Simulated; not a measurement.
Take an 8-atom supercell of MgO in the rock salt structure (space group Fm-3m, No. 225; a = 4.254 Å) at its relaxed geometry as the base.

The values are results of PBE/PAW, no spin-orbit coupling, earlier PAW set, not measurements.

For the base:

* **Pressure**: 0.0 GPa

The change: a neutral O interstitial (started 1.66 Å from the nearest host atom), atoms relaxed at fixed cell, starting from a slightly rattled geometry.

Task: What does the calculation give for the largest displacement of a host atom from its site in the perfect cell, pressure and final site of the added atom after the change?

Result: The largest displacement of a host atom from its site in the perfect cell is 0.69 Å; the pressure goes from zero to 36.0 GPa; the added atom ends bonded to a host O at 1.39 Å, as a peroxide-like pair sharing one O site, with 6 Mg at 1.82–2.60 Å around it.

In so small a cell the defect repeats every few ångströms: this is an ordered compound, not a dilute defect. Seeded moments were not kept for O interstitial (started 1.66 Å from the nearest host atom). The defect cell is spin-polarised and ends with 0.0 μB.
